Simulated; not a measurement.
(BeS)17/(ZnO)1 zinc blende (111) superlattice on BeS (ZnO held in this type, which need not be the stable form)

A (111) superlattice of 17 double layers of BeS and 1 of ZnO (both in the zinc blende type), in-plane lattice that of BeS; the cell holds Be17S17Zn1O1 (ZnO held in this type, which need not be the stable form).

Level of theory: PBE (plane waves to 420 eV, PAW). Spin–orbit coupling is left out; PBE gaps are too small against experiment. Its k-point mesh 9×9×1, Fermi–Dirac width 0.01 eV.

* **period**: 50.55 Å
* **in-plane lattice vector**: 3.448 Å
* **strain of bulk ZnO held on this lattice, in plane and along the normal**: +5.58 %, then -4.06 %
* **PBE gap of the superlattice over the mesh and listed points off it**: 1.32 eV

```xyz
36
Lattice="3.4479 0.0000 0.0000 -1.7239 2.9860 0.0000 0.0000 0.0000 50.5509" Properties=species:S:1:pos:R:3 pbc="T T T"
Be     0.0000     0.0000     0.0721
S      0.0000     0.0000     2.1545
Be     0.0000     1.9906     2.8539
S      0.0000     1.9906     4.9633
Be     1.7239     0.9953     5.6688
S      1.7239     0.9953     7.7780
Be     0.0000     0.0000     8.4835
S      0.0000     0.0000    10.5928
Be     0.0000     1.9906    11.2982
S      0.0000     1.9906    13.4075
Be     1.7239     0.9953    14.1130
S      1.7239     0.9953    16.2223
Be     0.0000     0.0000    16.9277
S      0.0000     0.0000    19.0370
Be     0.0000     1.9906    19.7424
S      0.0000     1.9906    21.8517
Be     1.7239     0.9953    22.5570
S      1.7239     0.9953    24.6663
Be     0.0000     0.0000    25.3717
S      0.0000     0.0000    27.4810
Be     0.0000     1.9906    28.1864
S      0.0000     1.9906    30.2957
Be     1.7239     0.9953    31.0011
S      1.7239     0.9953    33.1104
Be     0.0000     0.0000    33.8158
S      0.0000     0.0000    35.9251
Be     0.0000     1.9906    36.6306
S      0.0000     1.9906    38.7399
Be     1.7239     0.9953    39.4454
S      1.7239     0.9953    41.5548
Be     0.0000     0.0000    42.2603
S      0.0000     0.0000    44.3707
Be     0.0000     1.9906    45.0706
S      0.0000     1.9906    47.1674
Zn     1.7239     0.9953    48.2149
O      1.7239     0.9953    50.2055
```
